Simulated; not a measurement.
## Formation energies halides: HSE06 from PBE

Each is the energy of the compound less that of its elements in their usual solids (graphite, black P, α-B, solid Br, I and Hg) or diatomic gases, per atom. Values in eV/atom. Rows that turn metallic or change their spin order or moment between the two levels are left out.

Plane-wave PAW calculations with the program, its PAW set soft_1, cutoff 420 eV. The structures are at rest with PBE; other levels are single points on them. HSE06 runs on coarser k-point meshes, mended by the PBE difference between the two meshes. Neutral cells; Fermi-Dirac smearing of at most 0.10 eV in the solids, energies taken to zero width. The lattices are those relaxed with PBE, so at other levels the solids can be strained, which adds to the spread. A dispersion term (D3(BJ), or D4 for r2SCAN) was computed beside these levels and is taken off wherever the name lacks it. Space groups of crystals are read within 0.01 Å. No zero-point or thermal terms. The runs are scalar-relativistic, without spin-orbit coupling. † marks rows with a model cell or a structure that isn't matched here to a measured phase.
- The elemental references Mg, Ba, Ti, Li and Na are metals, where a hybrid on a coarse mesh is less sure (row 1; row 2; row 3; row 5; row 6).

```tsv
system	spin state with PBE	PBE	HSE06
1. MgF2 (rutile)	solids without spin	-3.52	-3.69
2. Ba2Ti2(NF)3 (P-4m2) †	solids without spin	-2.17	-2.30
3. LiF (rock salt)	solids without spin	-2.94	?
4. SiNF (P1) †	solids without spin	-1.70	-1.81
5. LiCl (rock salt)	solids without spin	-1.85	-1.95
6. NaCl (rock salt)	solids without spin	-1.85	-1.94
```

Q: Use a least-squares line through the complete rows, the HSE06 value on the PBE value, to estimate the missing value.

A: With x = the PBE value and y = the HSE06 value, the five complete rows give Σx = -11.09, Σy = -11.69, Σx² = 26.8343, Σxy = 28.2533. The slope is b = (nΣxy − ΣxΣy)/(nΣx² − (Σx)²) = 1.039 and the intercept a = (Σy − bΣx)/n = -0.033 eV/atom. The fitted rows themselves scatter about the line by 0.01 eV/atom (root mean square; median size 0.01), most for row 6 (0.02). For row 3, x = -2.94 gives y = -0.033 + (1.039) × (-2.94) = -3.09 eV/atom. The run itself gives -3.07 eV/atom, so the line misses by 0.02 eV/atom.
